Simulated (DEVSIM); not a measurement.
System: Al/ZrO2/SiO2/n-Si capacitor, at 400 K.

```
layer (left to right)  material  thickness (nm)  Nd (cm⁻³)
---------------------  --------  --------------  ---------
1                          ZrO2            20.0          -
2                          SiO2           0.970          -
3                            Si            1400     1.8e17
```

Metal gate on the left, work function 4.1 eV. Fixed charge at the semiconductor interface 0 cm⁻² (in units of +e); no interface traps.

This is a model device: material constants are rounded textbook-type values typed into the input, and sizes, dopings and lifetimes were drawn at random. Values at 300 K; Nc and Nv go as T^1.5, mobilities as T to minus their exponent, the gap by Varshni's rule with the affinity fixed.

```tsv
parameter	ZrO2	SiO2	Si
gap (eV)	5.7	9	1.124
affinity (eV)	2.6	0.9	4.05
permittivity	25	3.9	11.7
Nc (cm⁻³)	-	-	2.86e19
Nv (cm⁻³)	-	-	3.1e19
Varshni α (eV/K)	-	-	0.000473
Varshni β (K)	-	-	636
```

DEVSIM, 1D Poisson equation in equilibrium, Boltzmann statistics, complete ionisation; no quantum confinement or tunnelling. Metal contacts follow the ideal Schottky-Mott rule: no Fermi-level pinning, no interface dipoles.

The temperature was swept, all else fixed.

| temperature (K) | flat-band voltage (V) | minimum of the low-frequency capacitance (μF/cm²) | threshold voltage (band bending 2φF) (V) |
|---|---|---|---|
| 250 | -0.05 | 0.120 | -1.26 |
| 300 | -0.08 | 0.124 | -1.21 |
| 350 | -0.11 | 0.132 | -1.16 |
| 400 | -0.14 | 0.143 | -1.10 |
| 450 | -0.17 | 0.151 | -1.04 |
| 500 | -0.20 | 0.166 | -0.98 |

From the first row to the last the flat-band voltage goes from -0.05 to -0.20. From the first row to the last the minimum of the low-frequency capacitance goes from 0.120 to 0.166.
